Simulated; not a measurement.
# Rock-salt LaSe

All values below come from r²SCAN+SOC (PAW).

Settings: plane-wave cutoff 560 eV, 16×16×16 k mesh, Fermi–Dirac smearing 0.05 eV, PAW data made under PBE.

Cell (relaxed at this level):

LaSe is taken in the cubic space group Fm-3m (No. 225), the rock salt structure, Pearson symbol cF8. Lattice parameters: a = 6.1066 Å, b = 6.1066 Å, c = 6.1066 Å, α = 90.00°, β = 90.00°, γ = 90.00°. La on 4a is surrounded by 6 Se at 3.053 Å (octahedral). Se on 4b is coordinated by 6 La at 3.053 Å (octahedral). (Neighbours: up to the widest gap in distance over summed covalent radii, below 1.35, at either atom; cation-cation and far metal-metal contacts left out.)
(The calculation used a cell of 2 atoms; values per cell refer to that cell.)

```json
{
  "bulk modulus B0": "72.5 GPa",
  "band_gap": "zero (no gap)",
  "pressure derivative B′ of the bulk modulus": "4.5"
}
```
